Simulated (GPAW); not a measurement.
**σxx against uniaxial strain in fcc Rh (space group 225): C11 (GPAW, PBE)**

```
Rh
1.0
    0.00000     1.91972     1.91972
    1.89093     0.00000     1.91972
    1.89093     1.91972     0.00000
Rh
1
Direct
  0.00000   0.00000   0.00000
```

Method: PBE, GPAW PAW datasets PBE (gpaw-data 1.0.1) (plane waves; GPAW). Settings: mode = pw; ecut = 585 eV; xc = PBE; kpts = 38 38 38; mesh shift (steps) = 0 0 0; occupations.name = fermi-dirac; occupations.width = 0.05 eV; nbands = -7; convergence.density = 1e-06 e/electron; convergence.energy = 1e-06 eV/electron; symmetry.symmorphic = false; symmetry.tolerance = 0.0005; maxiter = 100. The cell above is the first row's. The rows stretch one cube axis (x) by the strain ε and hold the other two. Stress is positive in tension. In all rows the k mesh is held.

```
ε (%)  σxx (GPa)
-----  ---------
-1.5       -6.31
-1.0       -4.13
-0.5       -2.02
0.0         0.03
0.5         2.01
1.0         3.92
1.5         5.77
2.0            ?
```

Taking a parabola for σxx over the 7 complete rows: Least squares gives σxx = 0.029 + 4.0264·ε - 0.1329·ε². Residuals (row less fit): 0.000, 0.000, -0.003, 0.001, 0.001, -0.002, 0.000; standard error 0.002 (degrees of freedom: 4). The slope at ε = 0, 4.0264 GPa per cent, gives C11 ≈ 100 × 4.0264 = 403 GPa, for the static lattice.

Question: Estimate the missing σxx (ε = 2.0); what did the run itself give?

Answer: σxx = 0.029 + 4.0264 × 2.0 - 0.1329 × 2.0² = 7.550 GPa. The calculation gives 7.56 GPa, 0.010 GPa above the prediction (0.1 % of the range of σxx in the table). The row lies outside the fitted rows, so this is an extrapolation.

Carrying the step between the two nearest rows on in a straight line would have given 7.62, off by 0.06; series whose last step already gives the withheld value aren't shown. The reference cell has the volume at which an earlier scan in this program and functional put its minimum by a fit. The unstrained cell stands at a pressure of -0.03 GPa, and the constants belong to that pressure. Spin polarisation is off. Without a gap such slopes are sensitive to mesh and smearing. Cutoffs and mesh are single choices, not tested for convergence of this quantity. Series with a scatter that would blur these digits, or in which a gap closes, are not shown. Strain series were run only where this level's volume lies within 10 % of a first guess from the measured size.
